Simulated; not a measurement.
The parent structure is BaF2 in the fluorite structure (space group Fm-3m, No. 225; a = 6.246 Å).

(Cell as relaxed with PBE.)

Levels (PAW): PBE (420 eV, no SOC); PBEsol (420 eV, without spin-orbit coupling).

Each level relaxes its own structure.

```
base                      PBE    PBEsol
-------------------  --------  --------
volume per atom      20.31 Å³  19.27 Å³
lattice parameter a   6.246 Å   6.137 Å
band gap              6.73 eV   6.83 eV
```

Perturbation: a negative pressure, −2 GPa.

```tsv
quantity	PBE	PBEsol
mean gap deformation potential ΔEg/Δln V	-4.5 eV	…
valley order (the lowest conduction-band minima on the path, energy above the VBM, named in the base's zone)	Γ 6.55 eV; X along ⟨100⟩ 7.18 eV	…
smallest direct gap	6.61 eV	…
```

Question: What does PBEsol give?

Answer: 
- mean gap deformation potential ΔEg/Δln V, PBEsol: -4.2 eV
- valley order (the lowest conduction-band minima on the path, energy above the VBM, named in the base's zone), PBEsol: Γ 6.68 eV; X along ⟨100⟩ 7.24 eV
- smallest direct gap, PBEsol: 6.78 eV

PBE's mean gap deformation potential ΔEg/Δln V lies 0.3 eV below PBEsol's; both order the valleys alike; PBE's smallest direct gap lies 0.17 eV below PBEsol's. Neither level is exact; PBEsol is the comparison here, not a measurement.

Load acts through the strain it causes; cell and atoms are relaxed under it. Semilocal Kohn–Sham gaps tend to fall short of experiment. No phonon test of stability was made.
